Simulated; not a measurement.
Input and output of a zone-centre phonon calculation for GeTe (R3m, 2 atoms in the cell).

Method: PBE, PAW files (plane waves).

```
CELL_PARAMETERS angstrom
      2.10078     1.21288     3.69006
     -2.10078     1.21288     3.69006
      0.00000    -2.42577     3.69006
ATOMIC_POSITIONS crystal
  Ge 0.99223 0.99223 0.99223
  Te 0.52878 0.52878 0.52878
```

Reference input (self-consistent single point, DFT, PBE, plane waves, PAW files): basis.ecutwfc = 420 eV; kpoints.mp_grid.grid = 7 7 7; hamiltonian.xc = pbe; hamiltonian.pseudopotentials = {kind: paw} (the program's default PAW files); scf.occupations.method = fixed. This run's input differs from it in these lines:

Input:
```diff
@@ -9,3 +9,3 @@
 basis:
-  ecutwfc: 420.0
+  ecutwfc: 295.0
 kpoints:
@@ -21,6 +21,6 @@
     method: fixed
-output:
-  forces: true
-  eigenvalues: true
-  stress: true
+phonons:
+  method: dfpt
+  dielectric: true
+  rigid_motions: translations
```

The program printed (abridged):

```
SCF iter   1: F=—  HF=-11275.098463 eV  |F-HF|=—  |Δ(HF+E_count)|=         —  Δρ=1.48e-2  dr2=9.16e-2  ethr=3.10e-3  ⟨swp⟩=5.0  Hψ=8086  notcnv=0  defer=188
all-band conjugate gradients solve this SCF's bands
preconditioner: auto → none
SCF iter   2: F=—  HF=-11275.097227 eV  |F-HF|=—  |Δ(HF+E_count)|=   1.24e-3  Δρ=7.23e-3  dr2=2.08e-2  ethr=3.05e-4  ⟨swp⟩=2.0  Hψ=2904  notcnv=0  defer=196
   [... lines left out ...]
SCF iter   7: F=—  HF=-11275.100634 eV  |F-HF|=—  |Δ(HF+E_count)|=   3.67e-7  Δρ=5.22e-6  dr2=1.07e-8  ethr=7.85e-10  ⟨swp⟩=2.0  Hψ=3266  notcnv=0  defer=153
SCF iter   8: F=—  HF=-11275.100634 eV  |F-HF|=—  |Δ(HF+E_count)|=   1.35e-8  Δρ=1.36e-6  dr2=1.19e-9  ethr=3.57e-11  ⟨swp⟩=2.0  Hψ=3400  notcnv=0  defer=153
SCF iter   9: F=—  HF=-11275.100634 eV  |F-HF|=—  |Δ(HF+E_count)|=  2.73e-10  Δρ=4.77e-7  dr2=1.83e-10  ethr=3.98e-12  ⟨swp⟩=2.0  Hψ=3400  notcnv=0  defer=153
SCF iter  10: F=-11275.100634 eV  HF=-11275.100634 eV  |F-HF|=1.82e-12  |Δ(HF+E_count)|=  7.09e-11  Δρ=6.65e-8  dr2=1.69e-12  ethr=1.00e-12  ⟨swp⟩=10.3  Hψ=12863  notcnv=0
SCF 1 converged in 10 iterations: F = -11275.100634 eV  dr2 = 1.69e-12
DFPT response loops at Γ: preconditioner auto → none (the input reference at scf.mixing.eps_inf says where Resta's filter doesn't serve); β = 0.50 …
── the response to a field inside a basis, on 18×18×18 k-points: an SCF that follows is theirs, and a resumed run solves both again ──
── the response to a field inside a basis, on 18×18×18 k-points: an SCF that follows is theirs, and a resumed run solves both again ──
── the response to a field inside a basis, on 16×16×16 k-points: an SCF that follows is theirs, and a resumed run solves both again ──
Crystal: 2 atoms, lattice volume = 56.414 Å³
Bands: 16, of which v1, the nominal top of the filled ones, is band 15 counted from 1 (14 counted from 0)
k-points: 408 of 4096 (time reversal used)
   [... lines left out ...]
WARN: field response: inside a basis, on 16×16×16 points, memory doesn't hold the 18×18×18 that were asked …
WARN: field response: ε∞ stands inside a basis, on 16×16×16 points …
Free energy (F): -11275.100634 eV
Fermi energy:    8.564487 eV
   [... lines left out ...]
  optical modes at Γ + LO–TO along q̂ = [0.0000, 1.0000, 0.0000]:
      ω (cm⁻¹)  modes    IR ((D/Å)²/amu)
        110.65      1            11.4920
        154.44      1             2.9015
        154.83      1            11.4920
  optical modes at Γ + LO–TO along q̂ = [0.0000, 0.0000, 1.0000]:
      ω (cm⁻¹)  modes    IR ((D/Å)²/amu)
        110.65      2            22.9839
        166.39      1             2.9015
```

The run held two self-consistent solutions, which took 16 iterations in all (10 for the first).

Summary of the result:
- Free energy E − TS (on the zero of these files) = -11275.1006 eV
- Top of the valence band (on the code's own zero) = 8.56 eV
- Gap on the k-point mesh = 0.73 eV
- Zone-centre frequencies (cm⁻¹; negative means imaginary) = 0, 0, 0, 111, 111, 154
- ε∞ on the response's 16×16×16 k-points, which don't yet converge it (xx, yy, zz) = 37.0, 37.0, 28.6
- Born charges on the same 16×16×16 k-points (mean of the diagonal, e) = Ge 4.01, Te -4.01

The starting cell comes from a database of computed structures (which also holds hypothetical and non-ambient phases and stackings), without a prior relaxation at this level. Its lattice was rescaled by up to half a per cent. Forces of 0.14 eV/Å remain on the atoms (reference input), so the frequencies aren't those of the relaxed crystal. Spin-orbit coupling is off. The cutoff lies below the one recommended for these files. The frequencies listed for the zone centre hold no LO-TO term.

Cost on one core of a shared machine: roughly 4 min.
